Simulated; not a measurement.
Take a 9-atom supercell of TiTe2 in the CdI2 type structure (space group P-3m1, No. 164; a = 3.618 Å, c = 6.225 Å; layered, stacked along the Cartesian z axis) at its relaxed geometry as the base.

Method: PBEsol-D3(BJ), spin-orbit coupling left out.

One neutral defect a cell, atoms relaxed at fixed cell.

One change was made to it. Results:

```csv
quantity,base,after
pressure,0.0 GPa,-2.6 GPa
largest displacement of a host atom from its site in the perfect cell,–,0.09 Å
```

Q: Which of these changes matches the shifts?
(A) Ti on a Te site (antisite)
(B) Ti interstitial (started 2.50 Å from the nearest host atom), symmetric start
(C) Te vacancy, symmetric start
(D) Se on a Te site

A: A, Ti on a Te site (antisite). The added Ti didn't stay on the Te site: it relaxed by more than 1 Å, sideways and towards the gap between the layers. The displacement in the table leaves this atom out. For comparison, the pressure in the other runs: Ti interstitial (started 2.50 Å from the nearest host atom), symmetric start gives 5.4 GPa; Te vacancy, symmetric start gives 0.8 GPa; Se on a Te site gives -1.4 GPa.

The cell is small, so the values are those of an ordered compound at a high defect concentration; dilute-limit values will differ. Defects with a symmetric start kept the site's symmetry and may sit on a saddle; the others started slightly shaken. The final runs are not spin-polarised.
